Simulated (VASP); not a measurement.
BaTiO3: energy against volume

BaTiO3 (cubic perovskite, Pm-3m, 12.881 Å³/atom and stress up to 0.12 GPa in the relaxed cell, cube axes along x, y and z) under an equal strain ε along all three axes. r2SCAN in VASP (plane waves, PAW), 600 eV, 8×8×8 Γ-centred mesh, Gaussian smearing 0.05 eV; ions are relaxed, or left where forces stay under 0.02 eV/Å, within the symmetry of each cell.

Here V stands for volume and E for E less E0.

```
volume (Å³/atom)  E less E0 (meV/atom)  pressure (GPa)
----------------  --------------------  --------------
11.756                               ?               ?
12.124                           28.88           12.34
12.310                           16.16            8.88
12.499                            7.23            5.66
12.689                            1.89            2.66
12.881                            0.00           -0.12
13.075                            1.34           -2.72
13.272                            5.75           -5.12
13.470                           13.14           -7.35
13.670                           23.20           -9.43
```

**Question.** Using the third-order Birch-Murnaghan form, a cubic in V^(-2/3), estimate the missing E at V = 11.756 from the other rows, showing the fit.

**Answer.** With u = V^(-2/3) - 0.182, the rows have u = 0.007483, 0.005569, 0.003673, 0.001815, -0.000016, -0.001820, -0.003608, -0.005360, -0.007087. Least squares gives E = 0.001 + 155.43·u + 489326·u² + 748427·u³. Residuals (row less fit): 0.002, -0.012, 0.020, -0.010, 0.001, 0.006, -0.025, 0.029, -0.010; standard error 0.021 (degrees of freedom: 5). Its minimum lies at u = -0.000159, so V0 = (0.181841)^(-3/2) = 12.90. There d²E/du² = 977900 and d³E/du³ = 4491000, so B0 = (4/9) × 12.90^(-7/3) × 977900 × 0.160218 = 179 GPa (the last factor turns the table's units into GPa). At the withheld row, u = 0.011417, so E = 0.001 + 155.43 × 0.011417 + 489326 × 0.011417² + 748427 × 0.011417³ = 66.672 meV/atom. The calculation gives 66.51 meV/atom, 0.162 meV/atom below the prediction (0.2 % of the range of E in the table). The row lies outside the fitted rows, so this is an extrapolation. From the scatter of the fitted rows alone, a prediction at this place has a standard error of 0.101 meV/atom, so the miss is 1.6 times that.

The primitive cell can neither tilt nor turn polar against its symmetry, as such crystals can under strain. Other structures, which can take over under pressure, weren't tried. The same form fitted to the pressure column gives B0' = 4.5. BaTiO3 is here the ideal cubic form; the compound distorts at low or room temperature. Rows are the converged runs of the series near zero and its far end; series whose fitted rows scatter by over a few per cent of the range, as at a crossing or softening among them, aren't shown in this form.
